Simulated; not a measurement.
Take Au in the fcc (Cu type) structure (space group Fm-3m, No. 225; a = 4.083 Å; relaxed with 0.1 eV smearing) as the base. Axes: x, y, z lie along the cube axes.

All numbers come from PBEsol (plane waves to 420 eV, PAW, no spin-orbit coupling).

For the base:

The shortest interatomic distance is 288.7 pm and the pressure comes out as 0.0 GPa.

It is then changed as follows: the cell is compressed by 2.50 % along z with no lateral relaxation, atoms relaxed at fixed cell.

Q: How does this affect the shortest interatomic distance?

A: The shortest interatomic distance decreases by 3.6 pm, from 288.7 pm to 285.1 pm.

Q: Predict the new pressure.

A: The pressure (mean of the normal stresses, compression positive) goes from zero to 4.8 GPa.

The cells carry an imposed strain or load. Stability against distortions was not tested.

The program is a quantum-chemistry and plane-wave code.
